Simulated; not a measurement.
PbTiO3, point defects

The reference is a 10-atom supercell of PbTiO3 (space group P4mm, No. 99; a = 3.859 Å, c = 4.269 Å) at its relaxed geometry.

One neutral defect a cell, atoms relaxed at fixed cell.

Calculations: Kohn–Sham DFT with the PBEsol functional, run with PAW and 420 eV plane waves, without spin-orbit coupling, earlier PAW set.

```tsv
case	largest displacement of a host atom from its site in the perfect cell	pressure
perfect supercell	–	0.0 GPa
Ge on a Pb site	0.29 Å	-2.5 GPa
Pd on a Pb site	0.07 Å	5.1 GPa
Ti interstitial (started 2.00 Å from the nearest host atom)	0.90 Å	20.8 GPa
Pb vacancy, symmetric start	0.10 Å	-5.5 GPa
```

The magnetic state is the one reached from the starting moments; the real material's order can differ, and small cells can't hold many antiferromagnetic ones. The cell is small, so the values are those of an ordered compound at a high defect concentration; dilute-limit values will differ. A case with no gap was solved on a k-mesh chosen for an insulator, which is coarse for it. Defects with a symmetric start kept the site's symmetry and may sit on a saddle; the others started slightly shaken. Starting moments died away, wholly or in part, for Ge on a Pb site, Pd on a Pb site and Ti interstitial (started 2.00 Å from the nearest host atom); another magnetic solution may exist. No Hubbard U is applied, and correlation can decide whether such a compound is a metal. Spin-polarised in the final run: Ge on a Pb site, Pd on a Pb site, Ti interstitial (started 2.00 Å from the nearest host atom) and Pb vacancy; the other runs are not.
